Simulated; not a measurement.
# A computed series for MnGe: pressure series

Base system: MnGe (space group P2_13, No. 198; a = 4.680 Å; ferromagnetic; a cell from a computed database, its experimental status unchecked).

Cell and atoms are relaxed at each pressure.

Level of theory: PBEsol, PAW, 420 eV (no SOC), earlier PAW set.

```
variant           shortest interatomic distance  largest site moment
----------------  -----------------------------  -------------------
base                                    2.384 Å               1.9 μB
pressure −2 GPa                         2.393 Å               2.0 μB
pressure −1 GPa                         2.389 Å               1.9 μB
pressure 0.3 GPa                        2.382 Å               1.9 μB
pressure 0.7 GPa                              …               1.9 μB
pressure 1.5 GPa                        2.377 Å               1.8 μB
pressure 3 GPa                          2.368 Å               1.7 μB
pressure 5 GPa                          2.336 Å               1.1 μB
pressure 7.5 GPa                        2.329 Å               1.0 μB
pressure 10 GPa                         2.322 Å               1.0 μB
```

### Question
Fill in the withheld entries from the trend.

### Answer

- pressure 0.7 GPa, shortest interatomic distance: 2.381 Å

The magnetic state is the one reached from the starting moments; the real material's order can differ, and small cells can't hold many antiferromagnetic ones. Load acts through the strain it causes; cell and atoms are relaxed under it. No phonon test of stability was made. Competing high-pressure phases were not computed.
